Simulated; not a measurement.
Terminations of the (110) surface of bcc Nb, measured from the surface 'clean 1x1'. Atoms come from or go to: Au: fcc Au, Br: ½ Br2(g), Cu: fcc Cu, Ir: fcc Ir, Mo: bcc Mo, Nb: bcc Nb, Os: hcp Os, Pd: fcc Pd, Re: hcp Re, Si: silicon, Te: trigonal Te. ΔE is the energy of forming the row's surface from that one (negative: more stable at these reservoirs); the vacuum level's shift is aligned on the shared bottom. No zero-point or thermal terms. These are constructed structures in small cells; real faces may alloy, dewet or reconstruct in larger ones, and not all known structures of the face are among them. Slabs of about 12 Å with all that they carry, Fermi-Dirac smearing of 0.1 eV. Bottom of the slabs: a bare face, its two planes held. Relaxed from the named starts with such symmetry as they have, on meshes of like density; energies extrapolated to zero smearing; no spin-orbit coupling, no U. Spin-polarised runs, if any, are marked in brackets, and their order is one that fits the cell; the others ran without spin. A dash marks a value that is undefined for that row (no clear gap, or no work function of a gapped slab) or was not read reliably on its mesh.

All values below come from PBE (plane waves to 420 eV, PAW).

| surface | atoms added per 1x1 | ΔE per 1x1 (eV) | shift of the vacuum level (eV) | work function (eV) |
|---|---|---|---|---|
| a cell of two sites (a+b, b-a) surface alloy, Au on one Nb site of the top plane | +0.5 Au, -0.5 Nb | -0.40 | -0.25 | 4.24 |
| a layer of Ir in place of the third plane | +1 Ir, -1 Nb | (withheld) | 0.10 | 4.56 |
| one added row of Nb in 4 | +0.25 Nb | 0.22 | -0.54 | 3.95 |
| a cell of two sites (a+b, b-a), one Nb adatom | +0.5 Nb | (withheld) | -1.16 | 3.32 |
| a layer of Os in place of the third plane | -1 Nb, +1 Os | (withheld) | 0.06 | 4.53 |
| a cell of two sites (a+b, b-a) layer of Te, one a cell, on the site that continues the host's stacking | +0.5 Te | -1.15 | 0.02 | 4.51 |
| a layer of Cu in place of the third plane | +1 Cu, -1 Nb | 0.29 | 0.04 | 4.50 |
| a layer of Re in place of the second plane | -1 Nb, +1 Re | -0.18 | -0.09 | 4.42 |
| a layer of Mo in place of the second plane | +1 Mo, -1 Nb | -0.07 | -0.08 | 4.41 |
| a cell of two sites (a+b, b-a) layer of Br, one a cell, on the site that continues the host's stacking | +0.5 Br | -1.35 | -0.68 | 3.80 |
| a cell of two sites (a+b, b-a) surface alloy, Si on one Nb site of the top plane | -0.5 Nb, +0.5 Si | -0.71 | -0.47 | 4.01 |
| a cell of two sites (a+b, b-a) surface alloy, Pd on one Nb site of the top plane | -0.5 Nb, +0.5 Pd | (withheld) | -0.43 | 4.05 |

Q: Complete the blanks.

A: 
- a layer of Ir in place of the third plane, ΔE per 1x1 (eV): -0.63
- a cell of two sites (a+b, b-a), one Nb adatom, ΔE per 1x1 (eV): 0.50
- a layer of Os in place of the third plane, ΔE per 1x1 (eV): -0.13
- a cell of two sites (a+b, b-a) surface alloy, Pd on one Nb site of the top plane, ΔE per 1x1 (eV): -0.49
